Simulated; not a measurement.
DFT, LDA, plane waves, the program's default PAW files: WOF3, atoms displaced (from the phase in space group 19, mp-753398) (O4F12W4), 20 atoms, spin-polarised from a ferromagnetic start (2 μB on W). Basis and mesh were picked for this test and aren't claimed converged.

* **cell**: 4.97, 5.55, 9.16 Å; 90, 90, 90°
* **distance to the nearest atom**: 1.76 to 2.08 Å
* **task**: single point
* **k mesh**: 4×4×2
* **hamiltonian.xc**: lda
* **kind of files**: paw
* **scf.occupations.method**: fermi_dirac
* **scf.occupations.width**: 0.05 eV
* **output.forces**: true
* **magnetization.spin_polarized**: true
* **binding of workers (--pin)**: off
* **k-point pools (--kpoint-pools)**: 1
* **memory maximum (--max-ram)**: 8GiB
* **accuracy**: medium (default)
* **basis.precision**: auto (default)
* **basis.xc_grid**: 1 (default)
* **scf.eigensolver.kind**: auto (default)
* **scf.convergence.dr2_threshold**: 1e-07 (default)
* **scf.lower_state_search**: light (default)
* **k-points after symmetry (for each spin)**: 20
* **bands at the start**: 106
* **electrons**: 164
* **plane waves at Γ**: 4965
* **cutoff (eV)**: 420
* **FFT grid**: 36×40×64
* **symmetry operations**: 1

One run each.

All on 4 threads. Base settings, kept where nothing else is said: scf.mixing.algorithm = auto (default), scf.mixing.preconditioner = auto (default) (scf.mixing.beta, scf.mixing.ndim not set). The settings tried:
- the base settings
- scf.mixing.algorithm = broyden, scf.mixing.preconditioner = none
- scf.mixing.algorithm = broyden
- scf.mixing.preconditioner = ldos
- scf.mixing.preconditioner = resta
- scf.mixing.preconditioner = kerker_dos
- scf.mixing.algorithm = anderson
- scf.mixing.algorithm = broyden, scf.mixing.beta = 0.3
- scf.mixing.algorithm = anderson, scf.mixing.ndim = 1
- scf.mixing.algorithm = broyden, scf.mixing.beta = 0.1
- scf.mixing.algorithm = msr1
- scf.mixing.algorithm = broyden, scf.mixing.beta = 0.7
- scf.mixing.algorithm = broyden, scf.mixing.preconditioner = kerker
- scf.mixing.preconditioner = kerker
- scf.mixing.preconditioner = none
- scf.mixing.algorithm = broyden, scf.mixing.beta = 1
- scf.mixing.preconditioner = local_kerker

**Question.** Predict which of these converge in the fewest SCF iterations (all cycles of the run, searches included).

**Answer.** Fewest SCF iterations (all cycles of the run, searches included), with those close behind: scf.mixing.preconditioner = ldos (12); scf.mixing.preconditioner = local_kerker (15). Most among those that reach the base run's result: scf.mixing.algorithm = broyden, scf.mixing.beta = 1 (27). All converged. Converged, but to another result than the base run: scf.mixing.algorithm = broyden (off by energy 0.55 meV/atom, forces (largest component) 95 meV/Å, magnetization 0.13 μB/atom, absolute magnetization 0.024 μB/atom; the energy is the higher one); scf.mixing.algorithm = anderson (off by energy 0.55 meV/atom, forces (largest component) 95 meV/Å, magnetization 0.13 μB/atom, absolute magnetization 0.024 μB/atom; the energy is the higher one); scf.mixing.algorithm = broyden, scf.mixing.preconditioner = none (off by energy under 0.001 meV/atom, forces (largest component) 0.14 meV/Å, magnetization 0.29 μB/atom, absolute magnetization under 0.001 μB/atom); scf.mixing.algorithm = broyden, scf.mixing.preconditioner = kerker (off by energy 0.55 meV/atom, forces (largest component) 95 meV/Å, magnetization 0.13 μB/atom, absolute magnetization 0.024 μB/atom; the energy is the higher one); scf.mixing.algorithm = broyden, scf.mixing.beta = 0.1 (off by energy 0.55 meV/atom, forces (largest component) 95 meV/Å, magnetization 0.13 μB/atom, absolute magnetization 0.024 μB/atom; the energy is the higher one); scf.mixing.algorithm = broyden, scf.mixing.beta = 0.3 (off by energy 0.55 meV/atom, forces (largest component) 95 meV/Å, magnetization 0.13 μB/atom, absolute magnetization 0.024 μB/atom; the energy is the higher one); scf.mixing.algorithm = broyden, scf.mixing.beta = 0.7 (off by energy 0.55 meV/atom, forces (largest component) 95 meV/Å, magnetization 0.13 μB/atom, absolute magnetization 0.024 μB/atom; the energy is the higher one); scf.mixing.algorithm = anderson, scf.mixing.ndim = 1 (off by energy 0.55 meV/atom, forces (largest component) 95 meV/Å, magnetization 0.13 μB/atom, absolute magnetization 0.024 μB/atom; the energy is the higher one).

| setting | SCF iterations (all cycles of the run, searches included) | applications of H to a band | end |
|---|---|---|---|
| scf.mixing.preconditioner = ldos | 12 | 92604 | converged |
| scf.mixing.preconditioner = local_kerker | 15 | 114084 | converged |
| scf.mixing.preconditioner = none | 18 | 130474 | converged |
| scf.mixing.preconditioner = resta | 18 | 130474 | converged |
| scf.mixing.algorithm = broyden, scf.mixing.preconditioner = none | 19 | 141330 | other result |
| the base settings | 23 | 168298 | converged |
| scf.mixing.algorithm = msr1 | 23 | 169258 | converged |
| scf.mixing.preconditioner = kerker | 23 | 168298 | converged |
| scf.mixing.preconditioner = kerker_dos | 23 | 168138 | converged |
| scf.mixing.algorithm = broyden, scf.mixing.beta = 0.7 | 27 | 188717 | other result |
| scf.mixing.algorithm = broyden, scf.mixing.beta = 1 | 27 | 198351 | converged |
| scf.mixing.algorithm = broyden | 34 | 196692 | other result |
| scf.mixing.algorithm = broyden, scf.mixing.preconditioner = kerker | 34 | 196692 | other result |
| scf.mixing.algorithm = broyden, scf.mixing.beta = 0.3 | 34 | 196692 | other result |
| scf.mixing.algorithm = anderson | 36 | 224059 | other result |
| scf.mixing.algorithm = broyden, scf.mixing.beta = 0.1 | 59 | 780484 | other result |
| scf.mixing.algorithm = anderson, scf.mixing.ndim = 1 | 62 | 530719 | other result |

9 planned settings were not run, for want of time.

Keys are those of the program.
